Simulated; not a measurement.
Chalcopyrite LiInTe₂: smallest direct gap on the k points sampled by level of theory

No measured value is used here.

Unless a cell is named, each level is at its own relaxed cell (revPBE 35.40, rVV10 33.69, HSE06 33.17 Å³/atom).

Question: Put these levels in order of the smallest direct gap on the k points sampled that they give for chalcopyrite LiInTe₂, smallest first: HSE06, rVV10, revPBE.

Answer: rVV10 (1.22 eV), revPBE (1.39 eV), HSE06 (2.29 eV)

Computed values are for a static lattice. Levels without +SOC have no spin–orbit coupling; where heavier elements are present it shifts gaps, mostly down, and can invert bands.  revPBE: the cell is over a tenth larger than the published one, though still chalcopyrite: revPBE tends to overestimate volumes. Each level is taken at its own relaxed cell. Cutoffs and k meshes differ between the levels. The program's density-functional and Hartree–Fock values are scalar-relativistic unless marked +SOC, with PAW data made under PBE.
